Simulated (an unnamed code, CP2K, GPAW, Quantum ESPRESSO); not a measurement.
**One structure in several programs: TaAs (I4_1md, 4 atoms in the cell)**

Self-consistent single point, at a second geometry (lattice scaled by 0.98). First geometry:

```yaml
crystal:
  lattice:
    - [-1.74368, 1.74368, 5.94246]
    - [1.74368, -1.74368, 5.94246]
    - [1.74368, 1.74368, -5.94246]
  atoms:
    - { symbol: Ta, position: [0.49997, 0.99997, 0.50000] }
    - { symbol: Ta, position: [0.74997, 0.74997, 0.00000] }
    - { symbol: As, position: [0.08263, 0.58263, 0.50000] }
    - { symbol: As, position: [0.33263, 0.33263, 0.00000] }
```

Shared settings, as the unnamed code writes them: kpoints.mp_grid.grid = 8 8 8; scf.occupations.method = fermi_dirac; scf.occupations.width = 0.136 eV. Potentials and cutoffs stand in the table.

```json
[
 {"code": "unnamed code", "model": "PBE, PAW files", "ΔF from the first geometry (meV/atom)": "6.3", "pressure (GPa)": "6.69", "largest force (eV/Å)": "0.036", "cutoff": "420 eV"},
 {"code": "GPAW", "model": "PBE, GPAW PAW datasets PBE (gpaw-data 1.0.1)", "ΔF from the first geometry (meV/atom)": "9.8", "pressure (GPa)": "7.33", "largest force (eV/Å)": "0.036", "cutoff": "600 eV"},
 {"code": "CP2K", "model": "PBE, GPW, DZVP-MOLOPT-SR-GTH basis, GTH-PBE potentials (GTH_POTENTIALS)", "ΔF from the first geometry (meV/atom)": "7.4", "pressure (GPa)": "6.91", "largest force (eV/Å)": "0.028", "cutoff": "grid 500 Ry"},
 {"code": "Quantum ESPRESSO", "model": "PBE, PSlibrary PAW (PBE) pseudopotentials", "ΔF from the first geometry (meV/atom)": "6.1", "pressure (GPa)": "6.55", "largest force (eV/Å)": "0.028", "cutoff": "50 Ry"}
]
```

On the unnamed code's run: spin-orbit coupling is off. Spin polarisation is off.

The spread over the programs that give each value: ΔF from the first geometry within 3.7 meV/atom; pressure within 0.78 GPa; largest force within 0.008 eV/Å.

CP2K uses small atom-centred bases, whose incompleteness enters pressures, forces and empty levels differently from a plane-wave cutoff. The unnamed code's pressure is given at a fixed set of plane waves, as the other plane-wave codes print theirs; with its correction for the finite basis it is 6.73 GPa.

The starting cell comes from a database of computed structures (which also holds hypothetical and non-ambient phases and stackings), without a prior relaxation at this level. Its lattice was rescaled by a random factor within 2.5 % of one. For this run, on top of that: lattice scaled by 0.98.

Left out of this page: SIESTA (unsound by tests on forces, stress, charge or solver warnings).

Keys are those of the unnamed code.
